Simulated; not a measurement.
A 72-atom cell of Ru on the Si site in alpha quartz, charge +1, off equilibrium (a step of a relaxation). Calculation: PBE, PAW (plane waves to 420 eV). 2×2×2 Γ-centred k-points, spin-polarised from a moment of 1 μB. The relaxation began from the geometry relaxed at the charge before, with small random moves.

```
72
Lattice="10.042 0.000 0.000 -5.021 8.697 0.000 0.000 0.000 11.019" Properties=species:S:1:pos:R:3 pbc="T T T"
Ru    -1.200     2.092     1.842
Si     2.411     0.058     3.662
Si     1.367     2.246    -0.042
O     -1.216     3.202     3.330
O      0.286     1.436     0.885
O      1.429     1.205     4.283
O      0.881     3.760     4.888
O      3.420     0.706     2.556
O      2.795     2.523     0.683
Si    -1.187     2.043     7.347
Si     2.465     0.014     9.106
Si     1.312     2.307     5.493
O     -1.058     3.223     8.461
O      0.237     1.770     6.595
O      1.624     1.275     9.662
O      0.823     3.685    10.373
O      3.466     0.604     7.962
O      2.753     2.501     6.200
Si    -3.737     6.469     1.834
Si    -0.124     4.380     3.748
Si    -1.222     6.630    -0.012
O     -3.535     7.627     2.951
O     -2.324     6.170     1.089
O     -1.034     5.582     4.387
O     -1.704     8.090     4.851
O      0.708     5.003     2.522
O      0.203     6.886     0.725
Si    -3.731     6.445     7.349
Si    -0.141     4.323     9.227
Si    -1.204     6.706     5.545
O     -3.574     7.616     8.465
O     -2.288     6.188     6.636
O     -1.098     5.447     9.896
O     -1.675     8.015    10.287
O      0.795     5.023     8.092
O      0.238     6.916     6.269
Si     3.876     2.088     1.822
Si     7.430    -0.075     3.707
Si     6.341     2.319    -0.072
O      3.965     3.268     2.943
O      5.344     1.866     1.125
O      6.473     1.128     4.281
O      5.870     3.674     4.790
O      8.614     0.475     2.779
O      7.858     2.615     0.324
Si     3.859     2.045     7.301
Si     7.380     0.017     9.197
Si     6.363     2.278     5.458
O      3.930     3.235     8.419
O      5.293     1.813     6.590
O      6.339     1.112     9.813
O      5.716     3.682    10.313
O      8.385     0.681     8.092
O      7.776     2.519     6.223
Si     1.271     6.388     1.843
Si     4.908     4.368     3.682
Si     3.756     6.625     0.008
O      1.431     7.542     2.981
O      2.693     6.079     1.121
O      3.936     5.452     4.404
O      3.106     7.932     5.019
O      5.856     5.094     2.577
O      5.198     6.865     0.713
Si     1.308     6.379     7.378
Si     4.831     4.374     9.146
Si     3.770     6.567     5.585
O      1.471     7.562     8.483
O      2.751     5.998     6.723
O      3.884     5.508     9.838
O      3.215     8.017    10.389
O      5.824     5.069     8.053
O      5.221     6.905     6.227
```

### Question
Which atoms (counted from 1) feel the largest forces, and how much energy is released by the end of this relaxation?

### Answer

```json
[
 {"atom": "Si39", "Fx": "-3.64", "Fy": "-0.66", "Fz": "-2.20", "size (eV/Å)": "4.31"},
 {"atom": "Si38", "Fx": "-2.50", "Fy": "-0.95", "Fz": "2.59", "size (eV/Å)": "3.73"},
 {"atom": "O45", "Fx": "2.57", "Fy": "0.28", "Fz": "2.22", "size (eV/Å)": "3.40"},
 {"atom": "Si3", "Fx": "1.64", "Fy": "0.97", "Fz": "-2.57", "size (eV/Å)": "3.20"},
 {"atom": "Si20", "Fx": "0.51", "Fy": "1.86", "Fz": "2.02", "size (eV/Å)": "2.79"},
 {"atom": "O44", "Fx": "1.63", "Fy": "1.37", "Fz": "-1.77", "size (eV/Å)": "2.77"}
]
```
Relaxation lowers the energy by 1.13 eV.
